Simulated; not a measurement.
Starting geometry of a relaxation of a model of amorphous Si42O42C21, as a relaxation without the moments of this run left it. It is a model cell: composition and starting density were chosen by hand, and all elements were melted together.

```yaml
crystal:
  lattice:
    - [11.51467, 0.41170, -0.42929]
    - [0.41170, 11.80062, 0.30928]
    - [-0.42929, 0.30928, 11.35582]
  atoms:
    - { symbol: Si, position: [0.73966, 0.47358, 0.29351] }
    - { symbol: Si, position: [0.16331, 0.37270, 0.54241] }
    - { symbol: Si, position: [0.98142, 0.09066, 0.02564] }
    - { symbol: Si, position: [0.93659, 0.24860, 0.64338] }
    - { symbol: Si, position: [0.68774, 0.14885, 0.70614] }
    - { symbol: Si, position: [0.76771, 0.01202, 0.20091] }
    - { symbol: Si, position: [0.03623, 0.86229, 0.91857] }
    - { symbol: Si, position: [0.36427, 0.00730, 0.41986] }
    - { symbol: Si, position: [0.05279, 0.82331, 0.48907] }
    - { symbol: Si, position: [0.34090, 0.41474, 0.37056] }
    - { symbol: Si, position: [0.40542, 0.45574, 0.15939] }
    - { symbol: Si, position: [0.38416, 0.53046, 0.82810] }
    - { symbol: Si, position: [0.90863, 0.36647, 0.13647] }
    - { symbol: Si, position: [0.04282, 0.56147, 0.23124] }
    - { symbol: Si, position: [0.16414, 0.90037, 0.72765] }
    - { symbol: Si, position: [0.59981, 0.51386, 0.99665] }
    - { symbol: Si, position: [0.56071, 0.85226, 0.20813] }
    - { symbol: Si, position: [0.46389, 0.27240, 0.77201] }
    - { symbol: Si, position: [0.63466, 0.94235, 0.90205] }
    - { symbol: Si, position: [0.17914, 0.71523, 0.87594] }
    - { symbol: Si, position: [0.67780, 0.83878, 0.38645] }
    - { symbol: Si, position: [0.92772, 0.34268, 0.39755] }
    - { symbol: Si, position: [0.90313, 0.48988, 0.75120] }
    - { symbol: Si, position: [0.82768, 0.16592, 0.88653] }
    - { symbol: Si, position: [0.52164, 0.62351, 0.35351] }
    - { symbol: Si, position: [0.83696, 0.69063, 0.56350] }
    - { symbol: Si, position: [0.75812, 0.20404, 0.41128] }
    - { symbol: Si, position: [0.21717, 0.22812, 0.06552] }
    - { symbol: Si, position: [0.48629, 0.25887, 0.37939] }
    - { symbol: Si, position: [0.40836, 0.79637, 0.31159] }
    - { symbol: Si, position: [0.27649, 0.12632, 0.64938] }
    - { symbol: Si, position: [0.25720, 0.62519, 0.22313] }
    - { symbol: Si, position: [0.02259, 0.58255, 0.88452] }
    - { symbol: Si, position: [0.86167, 0.77997, 0.92772] }
    - { symbol: Si, position: [0.46585, 0.14830, 0.99990] }
    - { symbol: Si, position: [0.76760, 0.40366, 0.96992] }
    - { symbol: Si, position: [0.69494, 0.74184, 0.10894] }
    - { symbol: Si, position: [0.90346, 0.97983, 0.43230] }
    - { symbol: Si, position: [0.55754, 0.10019, 0.22615] }
    - { symbol: Si, position: [0.06810, 0.45278, 0.04990] }
    - { symbol: Si, position: [0.84049, 0.74336, 0.27451] }
    - { symbol: Si, position: [0.68376, 0.89603, 0.64006] }
    - { symbol: O, position: [0.95983, 0.36692, 0.71461] }
    - { symbol: O, position: [0.90587, 0.64602, 0.95050] }
    - { symbol: O, position: [0.37980, 0.17396, 0.73228] }
    - { symbol: O, position: [0.51490, 0.20045, 0.12605] }
    - { symbol: O, position: [0.26951, 0.04032, 0.29835] }
    - { symbol: O, position: [0.84258, 0.56490, 0.63363] }
    - { symbol: O, position: [0.21801, 0.02813, 0.72752] }
    - { symbol: O, position: [0.72053, 0.07615, 0.84402] }
    - { symbol: O, position: [0.61539, 0.87823, 0.50893] }
    - { symbol: O, position: [0.38956, 0.69442, 0.64931] }
    - { symbol: O, position: [0.42498, 0.33756, 0.47778] }
    - { symbol: O, position: [0.96869, 0.73159, 0.55632] }
    - { symbol: O, position: [0.60760, 0.91268, 0.75828] }
    - { symbol: O, position: [0.28391, 0.76009, 0.24615] }
    - { symbol: O, position: [0.52190, 0.44475, 0.08662] }
    - { symbol: O, position: [0.97245, 0.68974, 0.24268] }
    - { symbol: O, position: [0.96424, 0.09695, 0.37504] }
    - { symbol: O, position: [0.40108, 0.40052, 0.77257] }
    - { symbol: O, position: [0.19997, 0.24424, 0.59853] }
    - { symbol: O, position: [0.80377, 0.46229, 0.84359] }
    - { symbol: O, position: [0.57934, 0.24553, 0.69477] }
    - { symbol: O, position: [0.03787, 0.92879, 0.78623] }
    - { symbol: O, position: [0.21160, 0.41145, 0.41686] }
    - { symbol: O, position: [0.51186, 0.24137, 0.90646] }
    - { symbol: O, position: [0.65404, 0.61939, 0.06325] }
    - { symbol: O, position: [0.18041, 0.36238, 0.02266] }
    - { symbol: O, position: [0.69449, 0.11347, 0.28840] }
    - { symbol: O, position: [0.02639, 0.37027, 0.50063] }
    - { symbol: O, position: [0.19194, 0.47412, 0.63471] }
    - { symbol: O, position: [0.75696, 0.26720, 0.94796] }
    - { symbol: O, position: [0.20685, 0.62709, 0.50276] }
    - { symbol: O, position: [0.77690, 0.78225, 0.65678] }
    - { symbol: O, position: [0.38289, 0.87056, 0.42790] }
    - { symbol: O, position: [0.09649, 0.16290, 0.04145] }
    - { symbol: O, position: [0.62534, 0.26847, 0.41086] }
    - { symbol: O, position: [0.31947, 0.17006, 0.98858] }
    - { symbol: O, position: [0.03090, 0.95809, 0.01824] }
    - { symbol: O, position: [0.82764, 0.31116, 0.50023] }
    - { symbol: O, position: [0.32451, 0.05971, 0.53921] }
    - { symbol: O, position: [0.80964, 0.21905, 0.73775] }
    - { symbol: O, position: [0.15158, 0.86004, 0.59370] }
    - { symbol: O, position: [0.51704, 0.55923, 0.87657] }
    - { symbol: C, position: [0.29849, 0.56726, 0.07282] }
    - { symbol: C, position: [0.78755, 0.06831, 0.50771] }
    - { symbol: C, position: [0.91432, 0.45687, 0.27457] }
    - { symbol: C, position: [0.29021, 0.59493, 0.95396] }
    - { symbol: C, position: [0.54524, 0.00888, 0.00408] }
    - { symbol: C, position: [0.87786, 0.10908, 0.13887] }
    - { symbol: C, position: [0.68046, 0.59412, 0.37301] }
    - { symbol: C, position: [0.90327, 0.20203, 0.32658] }
    - { symbol: C, position: [0.89517, 0.20964, 0.19669] }
    - { symbol: C, position: [0.81540, 0.89900, 0.31919] }
    - { symbol: C, position: [0.33236, 0.61582, 0.68357] }
    - { symbol: C, position: [0.45052, 0.11328, 0.34492] }
    - { symbol: C, position: [0.40004, 0.53932, 0.30032] }
    - { symbol: C, position: [0.23668, 0.57753, 0.59834] }
    - { symbol: C, position: [0.60471, 0.98711, 0.13043] }
    - { symbol: C, position: [0.72823, 0.04197, 0.60369] }
    - { symbol: C, position: [0.75697, 0.69068, 0.40874] }
    - { symbol: C, position: [0.33036, 0.13408, 0.27619] }
    - { symbol: C, position: [0.73368, 0.83339, 0.98125] }
    - { symbol: C, position: [0.29425, 0.23171, 0.21373] }
    - { symbol: C, position: [0.36843, 0.32654, 0.24403] }
```

Method: PBE, scalar-relativistic without spin-orbit coupling (plane waves to 420 eV, PAW). Sampling: the zone centre alone; Fermi-Dirac width 0.01 eV; collinear spin, started from moments on atoms (at the end a net moment of 0.0 μB, with unpaired spins of both signs, a broken-symmetry state; no other order was tried). The cell may change its volume and shape.

Neighbours within Si-Si 2.60 Å, Si-O 2.20 Å, Si-C 2.19 Å, O-O 1.58 Å, O-C 1.70 Å, C-C 1.78 Å count as bonded. Two cations that share two anions don't count as bonded, nor two that share one unless they lie closer than Si-Si 2.38 Å, Si-C 2.00 Å, C-C 1.63 Å.

What does the relaxation do?

The energy falls by 1 meV/atom in 13 steps, and the largest force component goes from 0.24 to 0.022 eV/Å. The calculation finished and met its thresholds. The volume changes by +0.2 %, to 1541.0 Å³ (the energy change holds a step of up to some meV/atom where a fresh plane-wave basis is taken at the new cell). Stress components of up to 0.0 GPa stay. Mean coordination at one set of cut-offs (metal atoms count anions alone where O, N, F or Cl are present): Si 3.88 to 3.83, O 2.05 to 2.05, C 3.38 to 3.38.

Which 12 atoms move most, and how (Å, apart from the cell's own change and a common shift)?


| atom | dx | dy | dz |
|---|---|---|---|
| O52 | -0.25 | 0.18 | 0.18 |
| O73 | -0.16 | 0.02 | 0.13 |
| C95 | -0.14 | 0.07 | 0.11 |
| Si9 | -0.10 | 0.13 | 0.09 |
| C98 | -0.09 | 0.02 | 0.10 |
| O83 | -0.06 | 0.11 | -0.02 |
| Si20 | 0.02 | -0.08 | -0.06 |
| Si15 | 0.10 | 0.00 | 0.03 |
| O64 | 0.08 | 0.00 | 0.03 |
| Si38 | -0.04 | 0.02 | -0.06 |
| O71 | 0.00 | -0.03 | 0.06 |
| O54 | -0.02 | 0.03 | -0.05 |
